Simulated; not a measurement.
# Te, response to strain

Base system: Te (space group P3_121, No. 152; a = 4.5211 Å, c = 5.9549 Å; made of chains). Axes: x lies along a and z along c of the hexagonal cell.

Strains are applied to the cell and any free atomic positions relax; under biaxial strain the out-of-plane vector relaxes too.

Levels (PAW, earlier PAW set): PBE (420 eV, no spin-orbit coupling); r2SCAN (500 eV, without spin-orbit coupling).

The base cell above is that of PBE; each level relaxes its own structures.

Notes on the quantities. pressure: mean of the normal stresses, compression positive.

```json
[
 {"case": "biaxial strain −2.56 %, plane normal [001], relaxed out of plane", "pressure, PBE": "0.5 GPa", "pressure, r2SCAN": "0.3 GPa"},
 {"case": "biaxial strain −2.35 %, plane normal [001], relaxed out of plane", "pressure, PBE": "0.43 GPa", "pressure, r2SCAN": "0.30 GPa"},
 {"case": "biaxial strain +0.17 %, plane normal [001], relaxed out of plane", "pressure, PBE": "-0.02 GPa", "pressure, r2SCAN": "-0.02 GPa"},
 {"case": "biaxial strain +3.84 %, plane normal [001], relaxed out of plane", "pressure, PBE": "-0.42 GPa", "pressure, r2SCAN": "-0.32 GPa"},
 {"case": "isotropic strain +2.82 %", "pressure, PBE": "-1.41 GPa", "pressure, r2SCAN": "-1.30 GPa"},
 {"case": "isotropic strain +3.00 %", "pressure, PBE": "-1.47 GPa", "pressure, r2SCAN": "-1.36 GPa"},
 {"case": "uniaxial strain ε_xx = −0.35 %", "pressure, PBE": "0.07 GPa", "pressure, r2SCAN": "0.05 GPa"},
 {"case": "uniaxial strain ε_xx = +1.08 %", "pressure, PBE": "-0.18 GPa", "pressure, r2SCAN": "-0.14 GPa"},
 {"case": "uniaxial strain ε_xx = +4.48 %", "pressure, PBE": "-0.58 GPa", "pressure, r2SCAN": "-0.49 GPa"},
 {"case": "uniaxial strain ε_zz = −0.79 %", "pressure, PBE": "0.28 GPa", "pressure, r2SCAN": "0.25 GPa"},
 {"case": "tensor shear ε_xz = −3.55 %", "pressure, PBE": "0.4 GPa", "pressure, r2SCAN": "0.3 GPa"},
 {"case": "tensor shear ε_xy = +1.16 %", "pressure, PBE": "0.03 GPa", "pressure, r2SCAN": "0.01 GPa"}
]
```

The two levels differ by at most about 0.2 GPa. Near ties aside, they put the cases in the same order.

Stability against distortions was not tested. No dispersion term is included, though the crystal is made of layers, chains or molecules, so its spacings can come out too wide.
